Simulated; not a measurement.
# Formation energy of ScAg (CsCl type, Pm-3m) from the elements: levels of theory

Consider the formation energy of ScAg (CsCl type, Pm-3m) from the elements. Reaction: Sc (hcp) + Ag (fcc) → ScAg (CsCl type). Negative: the products are lower in energy. The value is per atom of the solid.

ScAg (CsCl type, Pm-3m), 2 atoms in the cell. Conventional cell: a = 3.439 Å, b = 3.439 Å, c = 3.439 Å, α = 90.00°, β = 90.00°, γ = 90.00°.

Method: PAW, neutral cells at 0 K with nuclei at rest, on structures from PBE. The program runs with its PAW set soft_1. Other levels take these structures. The lattices are those relaxed with PBE, so at other levels the solids can be strained, which adds to the spread. A dispersion term (D3(BJ), or D4 for r2SCAN) was computed beside these levels and is taken off wherever the name lacks it. Space groups of crystals are read within 0.01 Å.

```tsv
Functional	value (eV/atom)
PBE	-0.29
PBE+D3(BJ)	-0.29
LDA	-0.33
PBEsol	-0.31
RPBE	[?]
```

Problem. Complete the blanks.

Solution. 
- RPBE, value (eV/atom): -0.27

The levels shown span 0.06 eV/atom, from LDA (-0.33) to RPBE (-0.27).
